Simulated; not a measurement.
SrTiO₃ under load (the five-atom cubic perovskite cell strained to space group Cmmm, its atoms held by symmetry at the ideal sites, without octahedral tilts or polar shifts), PBEsol with spin-orbit coupling, rigid bands run with an electronic-structure code. Condition of this run: uniaxial stress along [110] of -2 GPa (compression positive) (the target of the relaxation). Band gap 1.82 eV, N_c = 4.35e19 cm⁻³ and N_v = 1.91e20 cm⁻³ at 300 K, conductivity masses along y (a = (3.90, 0.02, 0.00) Å; b = (0.02, 3.90, 0.00) Å; c = (0.00, 0.00, 3.89) Å) of 0.653 mₑ (electrons) and 1.96 mₑ (holes). Take k_BT = 0.02585 eV.

**Question.** What thermal injection velocity √(2k_BT/πm) limits a ballistic channel along the direction named?

**Answer.** 6.66e6 cm/s for electrons and 3.84e6 cm/s for holes, a ratio of √(m_h/m_e) = 1.73, for dilute carriers.

**Question.** A film of it is 8 nm thick, with its normal along the direction named. Estimate the confinement energies in an infinite well.

**Answer.** ħ²π²/(2m t²) = 0.376 eV·nm²/(m/mₑ × t²) gives 9.00 meV for electrons and 3.00 meV for holes, so the gap would widen to about 1.83 eV. Finite barriers and nonparabolic bands lower this, and with several valleys or bands the heaviest mass along the normal sets the lowest level, not this average.

**Question.** Find the intrinsic carrier density and the intrinsic Fermi level.

**Answer.** n_i = √(N_c N_v) exp(−E_g/2k_BT) = 9.12e19 × exp(−35.20) = 4.7e4 cm⁻³. The level lies (k_BT/2) ln(N_v/N_c) = 19 meV from mid-gap (positive towards the conduction band). Each 0.1 eV added to the gap lowers n_i by a factor of 6.9.

Rigid bands with the computed gap; masses take one relaxation time for all states.
